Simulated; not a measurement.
# Thickness series in LiH

Base system: LiH in the rock salt structure (space group Fm-3m, No. 225).

```xyz
2
Lattice="0.0000 2.0036 2.0036 2.0036 0.0000 2.0036 2.0036 2.0036 0.0000" Properties=species:S:1:pos:R:3 pbc="T T T"
H      0.0000     0.0000     0.0000
Li     2.0036     2.0036     2.0036
```

Cartesian axes are those of the cell as printed.

Free-standing slabs (2 atom(s) a layer) normal to the z axis with 15 Å of vacuum; in-plane cell held at bulk.

The values are results of PBE, no spin-orbit coupling, not measurements.

Notes on the quantities. excess energy per area of both faces: slab less bulk energy over the cell's area: twice a surface energy; layer's space group: with vacuum.

| case | band gap | excess energy per area of both faces | smallest direct gap | thickness between the outermost nuclei | layer's space group |
|---|---|---|---|---|---|
| base | 2.98 eV | – | 2.98 eV | – | – |
| 1 layer | 1.53 eV | – | 4.78 eV | – | P4/mmm (No. 123) |
| 2 layers | 2.28 eV | 0.65 J/m² | 3.75 eV | 2.01 Å | P4/nmm (No. 129) |
| 3 layers | 2.25 eV | 0.65 J/m² | 3.13 eV | 4.01 Å | P4/mmm (No. 123) |
| 4 layers | 2.35 eV | 0.64 J/m² | 2.95 eV | 6.00 Å | P4/nmm (No. 129) |
| 5 layers | 2.36 eV | 0.64 J/m² | 2.81 eV | 8.01 Å | P4/mmm (No. 123) |
| 6 layers | … | 0.64 J/m² | … | 10.01 Å | P4/nmm (No. 129) |
| 7 layers | 2.39 eV | 0.64 J/m² | 2.68 eV | 12.02 Å | P4/mmm (No. 123) |

Fill in the withheld entries from the trend.


- 6 layers, band gap: 2.38 eV
- 6 layers, smallest direct gap: 2.73 eV

The excess energy carries the mismatch between the slab's and the bulk's meshes. Stability against distortions was not tested.
